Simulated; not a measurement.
Starting geometry of a relaxation of a model of amorphous Nb$_{24}$As$_{24}$, as a machine-learned potential (CHGNet) left it. It is a model cell: composition and starting density were chosen by hand, and all elements were melted together.

```xyz
48
Lattice="9.5773 0.0000 0.0000 0.0000 9.5773 0.0000 0.0000 0.0000 9.5773" Properties=species:S:1:pos:R:3 pbc="T T T"
Nb     6.7372     8.7078     1.2268
Nb     3.0480     0.0173     6.2012
Nb     1.7538     8.0186     1.4254
Nb     8.7940     3.1250     5.2047
Nb     9.3038     7.3884     8.0981
Nb     2.4892     6.6509     6.8693
Nb     2.1840     3.6155     8.3541
Nb     5.2555     4.7630     3.0869
Nb     7.2704     6.0938     5.9757
Nb     9.5672     0.8313     7.2484
Nb     0.8518     4.7830     1.0326
Nb     5.4638     9.5672     4.4014
Nb     4.9408     5.2317     7.7633
Nb     4.5521     2.5224     6.3962
Nb     8.1363     4.7716     8.8188
Nb     6.6403     2.0232     8.8636
Nb     0.7373     0.7941     4.0146
Nb     5.0014     1.6433     1.6436
Nb     8.6807     7.8863     3.6235
Nb     7.9935     2.8327     2.0171
Nb     4.3967     8.4395     8.9071
Nb     3.3073     2.5120     3.9115
Nb     1.8371     1.4792     1.0286
Nb     3.4593     7.2529     4.0982
As     7.8970     5.0679     3.6456
As     0.2306     5.1605     6.7676
As     1.7747     2.3346     6.0989
As     3.7334     4.8328     5.3159
As     7.4150     9.2890     8.2762
As     9.4031     2.5477     9.2824
As     3.9759     1.4978     8.7301
As     1.7678     8.9747     8.5823
As     6.1168     2.4258     3.9415
As     6.8152     3.6466     6.8170
As     6.6654     6.9078     8.7175
As     3.2501     3.6671     1.5569
As     6.2036     7.2134     3.5857
As     4.4322     7.1508     1.6129
As     6.0134     4.1013     0.6937
As     8.8635     6.9116     1.0656
As     9.0548     0.2570     1.8534
As     0.8427     8.2655     5.6448
As     3.1501     0.0949     3.0675
As     4.9564     7.7334     6.3789
As     7.9374     0.5346     5.1450
As     1.2172     6.2528     3.2388
As     2.8431     6.0293     9.3206
As     0.8156     3.2487     3.1158
```

Method: PBE, scalar-relativistic without spin-orbit coupling (plane waves to 420 eV, PAW). Sampling: one k-point at (1/4, 1/4, 1/4); Fermi-Dirac width 0.1 eV; no spin polarisation. One k-point is coarse where levels lie close to the Fermi energy, as here: forces can move by some tenths of an eV/Å on a denser mesh. The cell may change its volume and shape.

Cut-offs for bonds: Nb-Nb 4.02 Å, Nb-As 3.30 Å, As-As 2.86 Å.

Question: What does the relaxation do?

Answer: The energy falls by 59 meV/atom in 23 steps, and the largest force component goes from 0.89 to 0.020 eV/Å. The run converged. The volume changes by +0.3 %, to 881.5 Å³ (the energy change holds a step of up to some meV/atom where a fresh plane-wave basis is taken at the new cell). Stress components of up to 0.0 GPa stay. Mean coordination at one set of cut-offs (metal atoms count anions alone where O, N, F or Cl are present): Nb 12.88 to 12.62, As 6.46 to 6.21.

Question: Which 12 atoms move most, and how (Å, apart from the cell's own change and a common shift)?

Answer: 
| atom | dx | dy | dz |
|---|---|---|---|
| Nb9 | -0.94 | 0.02 | -0.15 |
| As38 | -0.24 | -0.55 | -0.23 |
| As44 | 0.09 | 0.55 | -0.04 |
| Nb7 | 0.09 | -0.35 | 0.40 |
| As37 | 0.02 | 0.12 | -0.52 |
| Nb13 | -0.11 | -0.34 | 0.38 |
| As47 | -0.44 | -0.17 | -0.19 |
| Nb5 | -0.33 | 0.15 | -0.30 |
| Nb21 | -0.27 | -0.28 | 0.07 |
| Nb18 | 0.16 | -0.33 | 0.08 |
| As31 | 0.18 | -0.32 | -0.03 |
| Nb23 | 0.17 | -0.31 | 0.00 |
